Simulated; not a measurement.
Cell and atoms of amorphous La24O36:

```yaml
crystal:
  lattice:
    - [10.19972, -0.26295, -0.13398]
    - [-0.26295, 10.20332, 0.33993]
    - [-0.13398, 0.33993, 10.33884]
  atoms:
    - { symbol: La, position: [0.15365, 0.22316, 0.02502] }
    - { symbol: La, position: [0.65593, 0.31920, 0.79621] }
    - { symbol: La, position: [0.98937, 0.02604, 0.45821] }
    - { symbol: La, position: [0.30306, 0.64532, 0.12614] }
    - { symbol: La, position: [0.81912, 0.15789, 0.15065] }
    - { symbol: La, position: [0.50482, 0.34573, 0.14609] }
    - { symbol: La, position: [0.03846, 0.86899, 0.09002] }
    - { symbol: La, position: [0.32173, 0.48713, 0.82481] }
    - { symbol: La, position: [0.99026, 0.36388, 0.64584] }
    - { symbol: La, position: [0.47014, 0.03091, 0.97401] }
    - { symbol: La, position: [0.13770, 0.79699, 0.73975] }
    - { symbol: La, position: [0.98855, 0.53214, 0.97487] }
    - { symbol: La, position: [0.31690, 0.00553, 0.31548] }
    - { symbol: La, position: [0.83276, 0.49127, 0.31179] }
    - { symbol: La, position: [0.81090, 0.99749, 0.80677] }
    - { symbol: La, position: [0.20197, 0.34410, 0.34093] }
    - { symbol: La, position: [0.10768, 0.67141, 0.42488] }
    - { symbol: La, position: [0.48135, 0.53378, 0.49593] }
    - { symbol: La, position: [0.63682, 0.20808, 0.47783] }
    - { symbol: La, position: [0.71340, 0.83063, 0.29903] }
    - { symbol: La, position: [0.80205, 0.67095, 0.63024] }
    - { symbol: La, position: [0.48578, 0.86006, 0.64382] }
    - { symbol: La, position: [0.33396, 0.16131, 0.67262] }
    - { symbol: La, position: [0.67582, 0.68690, 0.97214] }
    - { symbol: O, position: [0.95512, 0.34531, 0.12689] }
    - { symbol: O, position: [0.91516, 0.93907, 0.24298] }
    - { symbol: O, position: [0.69891, 0.30265, 0.27347] }
    - { symbol: O, position: [0.45094, 0.05005, 0.50208] }
    - { symbol: O, position: [0.43719, 0.33432, 0.37938] }
    - { symbol: O, position: [0.13486, 0.21347, 0.56054] }
    - { symbol: O, position: [0.26402, 0.40328, 0.12233] }
    - { symbol: O, position: [0.19335, 0.65043, 0.91986] }
    - { symbol: O, position: [0.16810, 0.88794, 0.47829] }
    - { symbol: O, position: [0.02920, 0.44415, 0.43111] }
    - { symbol: O, position: [0.34984, 0.65666, 0.65448] }
    - { symbol: O, position: [0.59792, 0.74353, 0.48974] }
    - { symbol: O, position: [0.93962, 0.90506, 0.65905] }
    - { symbol: O, position: [0.30214, 0.58248, 0.35115] }
    - { symbol: O, position: [0.69057, 0.62399, 0.19475] }
    - { symbol: O, position: [0.66992, 0.80345, 0.76539] }
    - { symbol: O, position: [0.31533, 0.94553, 0.77808] }
    - { symbol: O, position: [0.78437, 0.51232, 0.84032] }
    - { symbol: O, position: [0.46065, 0.37602, 0.67563] }
    - { symbol: O, position: [0.64305, 0.22009, 0.00648] }
    - { symbol: O, position: [0.75999, 0.05493, 0.39870] }
    - { symbol: O, position: [0.40678, 0.13990, 0.15270] }
    - { symbol: O, position: [0.33373, 0.22447, 0.88675] }
    - { symbol: O, position: [0.63812, 0.89504, 0.06379] }
    - { symbol: O, position: [0.87364, 0.70355, 0.41343] }
    - { symbol: O, position: [0.72195, 0.45571, 0.52780] }
    - { symbol: O, position: [0.28166, 0.87383, 0.13474] }
    - { symbol: O, position: [0.02776, 0.61349, 0.64874] }
    - { symbol: O, position: [0.47987, 0.54429, 0.98125] }
    - { symbol: O, position: [0.13672, 0.13164, 0.27163] }
    - { symbol: O, position: [0.91557, 0.76397, 0.93425] }
    - { symbol: O, position: [0.96074, 0.07349, 0.97688] }
    - { symbol: O, position: [0.09871, 0.38197, 0.85082] }
    - { symbol: O, position: [0.57458, 0.08636, 0.76446] }
    - { symbol: O, position: [0.06663, 0.64773, 0.18002] }
    - { symbol: O, position: [0.81737, 0.20898, 0.67887] }
```

Methods: PBE, scalar-relativistic without spin-orbit coupling; r2SCAN, scalar-relativistic without spin-orbit coupling; PBE0, scalar-relativistic without spin-orbit coupling. Neutral PBE cell, which sets geometry, pressure and energy: sampling: a 2×2×2 Γ-centred mesh; Fermi-Dirac width 0.02 eV; no spin polarisation. Exact exchange is cut at the faces of this 10 Å cell, which leaves hybrid gaps a finite-size error.

It comes from a melt-quench run on a machine-learned potential (CHGNet), relaxed afterwards by DFT. O atoms were pushed apart during the dynamics, to hinder bonds among them. The hot cell started wider than the set density and was brought back towards it in steps. It is the lowest in DFT energy of 2 quenches. It is a model cell: composition and starting density were chosen by hand, and all elements were melted together. No dispersion term was used. The simulated quench is rapid and tends to freeze in more defects than a deposited or slowly cooled glass has. A cell of this size samples the disorder only roughly. Volume and shape were free in the relaxation. Cycles of charging lowered its energy after that relaxation.

### Question
Give the pressure, the energy against reference phases and the spacing of the highest filled and lowest empty levels.

### Answer

```yaml
Pressure on a 2×2×2 Γ-centred mesh: -0.34 GPa
Largest force and stress component on that mesh (the relaxation ran on the zone centre alone): 0.04 eV/Å and 0.5 GPa
Energy relative to hexagonal La2O3 (lowest mix at this level among the phases computed, not always the ambient ones): 0.088 eV/atom
Level gap on a 2×2×2 Γ-centred mesh (PBE): 3.28 eV
Level gap at the zone centre (PBE): 3.30 eV
Level gap at the zone centre (r2SCAN): 3.68 eV
Level gap at the zone centre (PBE0): 5.41 eV
Distance between the nearest levels spread over more than a fifth of the atoms or a third of the atoms of their main element (six at least) (PBE, zone centre): 3.40 eV
```

### Question
At PBE and the zone centre, how localised are the states just below and above the Fermi level (participation number: the atoms over which a state spreads)?

### Answer
The highest filled state is spread over 11.6 atoms' worth, largest on O58, with weights by element (charge in smoothed Voronoi cells) O 0.89, La 0.11. The lowest empty state is spread over 47.4 atoms' worth, largest on La13, with weights by element (charge in smoothed Voronoi cells) O 0.51, La 0.49.

At PBE the highest filled level falls only just short of the spread asked above (a fifth of the atoms), so it is at most weakly localised, as in a band tail, and no clear defect state.

Cut-offs for bonds: La-La 3.96 Å, La-O 2.96 Å, O-O 1.58 Å. Two cations that share two anions don't count as bonded, nor two that share one unless they lie closer than La-La 3.85 Å.

Added carriers, by PBE, scalar-relativistic without spin-orbit coupling on the zone centre alone. Charged cells keep the cell fixed and stand in a uniform background, with no image correction, at a width of 0.01 eV; where the count is odd the moment is locked at 1 μB, unless the neutral cell bore moments. Each starts from the undistorted neutral geometry alone. PBE's self-interaction favours spread-out carriers, so it can miss traps that a hybrid finds.

### Question
What happens at PBE when the cell takes an extra electron and the atoms relax?

### Answer
Relaxation lowers the charged cell by 0.16 eV. The largest moves are O48 0.59 Å, O39 0.33 Å, O51 0.30 Å, La11 0.22 Å. The level that holds the added charge spreads over 14.1 atoms' worth, most on La20 (weight 0.14): a partly localised carrier, drawn together from the 47.4 atoms' worth of the neutral cell's lowest empty state but not held on a few atoms. Bonds broken: La10-O51, La11-O33, La11-O35. Bonds formed: La11-O55, La14-O59, La15-O48. Made neutral again at that geometry, the cell lies +0.49 eV from the neutral start.

### Question
What happens at PBE when the cell takes a hole and the atoms relax?

### Answer
Relaxation lowers the charged cell by 0.15 eV. The largest moves are O26 0.30 Å, O48 0.24 Å, La7 0.19 Å, O28 0.17 Å. The level that was emptied spreads over 3.3 atoms' worth, most on O45 (weight 0.42): a localised (trapped) carrier, which neighbours of that atom can share. Bonds formed: La1-O46. Made neutral again at that geometry, the cell lies +0.94 eV from the neutral start.
